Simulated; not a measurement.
## Hypothetical diamond Cu under a change: uniaxial strain ε_zz = −2.84 %

The reference is Cu in the diamond structure (space group Fd-3m, No. 227; a = 5.232 Å; a hypothetical phase, not in the database extracts checked; relaxed with 0.1 eV smearing). Axes: x, y, z lie along the cube axes.

Modification: uniaxial strain ε_zz = −2.84 %, all other strain components held at zero; the atoms relax in the strained cell.

The values are results of an electronic-structure code, PBEsol, PAW, cutoff 420 eV, without spin-orbit coupling, not measurements. Γ-centred 19×19×19 mesh, Fermi–Dirac width 0.1 eV.

The volume per atom falls by 0.51 Å³ to 17.39 Å³ and the space group becomes I4_1/amd (No. 141) (base: Fd-3m (No. 227)). The energy grows by 2.3 meV/atom and the pressure (mean of the normal stresses, compression positive) goes from zero to 2.1 GPa. The band gap is still zero and the stress (xx, yy, zz, yz, xz, xy; compression positive) amounts to (2.4, 2.4, 1.5, 0.0, 0.0, 0.0) GPa.

No phonon test of stability was made. The final runs are not spin-polarised.
